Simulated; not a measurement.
The parent structure is PbSe in the rock salt structure (space group Fm-3m, No. 225; a = 6.041 Å). Axes: x, y, z lie along the cube axes.

The values are results of an electronic-structure code, LDA, PAW, cutoff 420 eV, no spin-orbit coupling, not measurements.

Strains are applied to the cell and any free atomic positions relax.

One change was made to it. Results:

```tsv
quantity	base	after
energy relative to the base (free energy F)	0 meV/atom	+0.4 meV/atom
shortest interatomic distance	5.708 bohr	5.708 bohr
pressure (mean of the normal stresses, compression positive)	0.0 GPa	0.0 GPa
```

Which change produced these results?
A) tensor shear ε_xy = +2.00 %
B) tensor shear ε_xy = +1.71 %
C) tensor shear ε_xy = +0.86 %

C, tensor shear ε_xy = +0.86 %. For comparison, the energy relative to the base in the other runs: tensor shear ε_xy = +2.00 % gives +2.4 meV/atom; tensor shear ε_xy = +1.71 % gives +1.7 meV/atom.

A case with no gap was solved on a k-mesh chosen for an insulator, which is coarse for it. No phonon test of stability was made. All final runs are without spin polarisation.
